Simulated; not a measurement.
**(CdS)1/(HgS)17 zinc blende (110) superlattice on Ge (CdS and HgS held in this type, which need not be the stable form) (the substrate's cell is 0.3 % off cubic on its mesh, so the two in-plane strains differ)**

A (110) superlattice of 1 layers of CdS and 17 of HgS (both in the zinc blende type), in-plane lattice that of Ge; the cell holds Cd1S18Hg17 (CdS and HgS held in this type, which need not be the stable form); the substrate's cell, relaxed on its own mesh, departs from cubic by 0.3 %.

Method: PBE (plane waves to 420 eV, PAW). Spin–orbit coupling is left out; with elements this heavy it can move edges by tenths of an eV. Its k-point mesh 8×6×1, Fermi–Dirac width 0.01 eV.

The period comes out as 39.55 Å and the in-plane lattice vector is 4.078 Å. The strain of bulk CdS held on this lattice, in plane and along the normal is -2.68 and -2.95 %, then +2.86 %, the strain of bulk HgS held on this lattice, in plane and along the normal is -3.76 and -4.02 %, then +3.86 % and the PBE gap of the superlattice over the mesh and listed points off it is under 0.05 eV, a closing that PBE's small gaps can cause.

```
CELL_PARAMETERS angstrom
      4.07765     0.00000     0.00000
      0.00000     5.75065     0.00000
      0.00000     0.00000    39.55252
ATOMIC_POSITIONS crystal
  Cd 0.00000 0.99390 0.00000
  S  0.50000 0.25531 0.00000
  Hg 0.50000 0.48885 0.05536
  S  0.00000 0.76055 0.05481
  Hg 0.00000 0.98852 0.11032
  S  0.50000 0.26010 0.11089
  Hg 0.50000 0.48936 0.16647
  S  0.00000 0.76086 0.16612
  Hg 0.00000 0.98901 0.22171
  S  0.50000 0.26069 0.22202
  Hg 0.50000 0.48940 0.27761
  S  0.00000 0.76104 0.27743
  Hg 0.00000 0.98924 0.33304
  S  0.50000 0.26097 0.33320
  Hg 0.50000 0.48955 0.38879
  S  0.00000 0.76119 0.38873
  Hg 0.00000 0.98946 0.44435
  S  0.50000 0.26116 0.44440
  Hg 0.50000 0.48960 0.50000
  S  0.00000 0.76125 0.50000
  Hg 0.00000 0.98946 0.55565
  S  0.50000 0.26116 0.55560
  Hg 0.50000 0.48955 0.61121
  S  0.00000 0.76119 0.61127
  Hg 0.00000 0.98924 0.66696
  S  0.50000 0.26097 0.66680
  Hg 0.50000 0.48940 0.72239
  S  0.00000 0.76104 0.72257
  Hg 0.00000 0.98901 0.77829
  S  0.50000 0.26069 0.77798
  Hg 0.50000 0.48936 0.83353
  S  0.00000 0.76086 0.83388
  Hg 0.00000 0.98852 0.88968
  S  0.50000 0.26010 0.88911
  Hg 0.50000 0.48885 0.94464
  S  0.00000 0.76055 0.94519
```
